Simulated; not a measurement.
Worked example: self-consistent single point of ZrO₂ (Pca2_1, 12 atoms in the cell) in the unnamed code.

Level of theory: PBE, PAW files (plane waves; the unnamed code).

```xyz
12
Lattice="5.3774 0.0000 0.0000 0.0000 5.1650 0.0000 0.0000 0.0000 5.1919" Properties=species:S:1:pos:R:3 pbc="T T T"
Zr     0.1628     3.7887     3.8891
Zr     5.2147     1.3763     1.2931
Zr     2.5259     3.7887     1.2931
Zr     2.8515     1.3763     3.8891
O      1.2362     2.3929     2.6003
O      4.1413     2.7721     0.0044
O      1.4526     2.3929     0.0044
O      3.9249     2.7721     2.6003
O      1.9629     4.8171     3.1469
O      3.4145     0.3479     0.5509
O      0.7258     4.8171     0.5509
O      4.6517     0.3479     3.1469
```

Reference input (self-consistent single point, DFT, PBE, plane waves, PAW files): kpoints.mp_grid.grid = 3 3 3; hamiltonian.xc = pbe; hamiltonian.pseudopotentials = {kind: paw} (the program's default PAW files); scf.occupations.method = gaussian; scf.occupations.width = 0.02 eV. This run's input differs from it in these lines:

Unnamed-code input:
```diff
@@ -21,3 +21,3 @@
   mp_grid:
-    grid: [3, 3, 3]
+    grid: [6, 6, 6]
 hamiltonian:
```

Output (repeated stretches shortened):

```
SCF iter   1: F=—  HF=-21295.928940 eV  |F-HF|=—  |Δ(HF+E_count)|=         —  Δρ=5.22e-2  dr2=3.56e0  ethr=3.10e-3  ⟨swp⟩=5.2  Hψ=14139  notcnv=0
all-band conjugate gradients solve this SCF's bands
preconditioner: auto → Resta (q_TF=auto, 2.549 Å⁻¹)
SCF iter   2: F=—  HF=-21295.776843 eV  |F-HF|=—  |Δ(HF+E_count)|=   1.52e-1  Δρ=3.17e-2  dr2=9.96e-1  ethr=3.10e-3  ⟨swp⟩=2.9  Hψ=6753  notcnv=0  defer=339
   [... lines left out ...]
SCF iter   6: F=—  HF=-21295.844249 eV  |F-HF|=—  |Δ(HF+E_count)|=   1.19e-5  Δρ=4.88e-4  dr2=3.04e-4  ethr=2.26e-6  ⟨swp⟩=2.0  Hψ=5706  notcnv=0  defer=335
SCF iter   7: F=—  HF=-21295.844426 eV  |F-HF|=—  |Δ(HF+E_count)|=   1.77e-4  Δρ=1.04e-4  dr2=1.38e-5  ethr=3.17e-7  ⟨swp⟩=2.0  Hψ=5132  notcnv=0  defer=335
SCF iter   8: F=—  HF=-21295.844431 eV  |F-HF|=—  |Δ(HF+E_count)|=   4.71e-6  Δρ=1.97e-5  dr2=5.13e-7  ethr=1.43e-8  ⟨swp⟩=2.1  Hψ=5727  notcnv=0  defer=335
SCF iter   9: F=-21295.844432 eV  HF=-21295.844432 eV  |F-HF|=1.10e-8  |Δ(HF+E_count)|=   8.96e-7  Δρ=2.99e-6  dr2=1.21e-8  ethr=1.04e-10  ⟨swp⟩=12.9  Hψ=18213  notcnv=0
SCF 1 converged in 9 iterations: F = -21295.844432 eV  dr2 = 1.21e-8
Free energy (F): -21295.844432 eV
Internal energy: -21295.844432 eV  (E = F + TS)
E sigma→0 (E₀):  -21295.844432 eV
Fermi energy:    12.115335 eV
--- Forces (eV/Å), atoms counted from 1 ---
  atom   1  Zr     0.09512187     0.14891382     0.01048541
  atom   2  Zr    -0.09512187    -0.14891382     0.01048541
  atom   3  Zr    -0.09512187     0.14891382     0.01048541
  atom   4  Zr     0.09512187    -0.14891382     0.01048541
  atom   5  O     -0.13245942     0.11768669    -0.01278878
  atom   6  O      0.13245942    -0.11768669    -0.01278878
  atom   7  O      0.13245942     0.11768669    -0.01278878
  atom   8  O     -0.13245942    -0.11768669    -0.01278878
  atom   9  O      0.03369911     0.10549679     0.00230434
   [... lines left out ...]
  atom  12  O      0.03369911    -0.10549679     0.00230434
--- Stress (GPa, compression-positive) ---
       -7.678914       0.000000      -0.000000
        0.000000      -8.708595      -0.000000
       -0.000000      -0.000000      -7.771673
  P = ⅓ Tr σ = -8.0531 GPa (-80.531 kbar)
  The stress holds the Pulay correction. Without it, at fixed plane waves, as pw.x and ABINIT print it: P = -8.4309 GPa
```

The run converged in 9 iterations. Against the reference run the free energy hardly moves (within 1 meV/atom), the pressure stays at -8.05 GPa, the largest force hardly changes (0.179 to 0.178 eV/Å) and the gap on the mesh goes from 3.714 to 3.684 eV.

The starting cell comes from a database of computed structures (which also holds hypothetical and non-ambient phases and stackings), without a prior relaxation at this level. Its lattice was rescaled by a random factor within 2.5 % of one. With a pressure of about -8 GPa the cell is away from its equilibrium volume at this level. The unnamed code's pressure includes its estimate of the finite-basis (Pulay) stress.
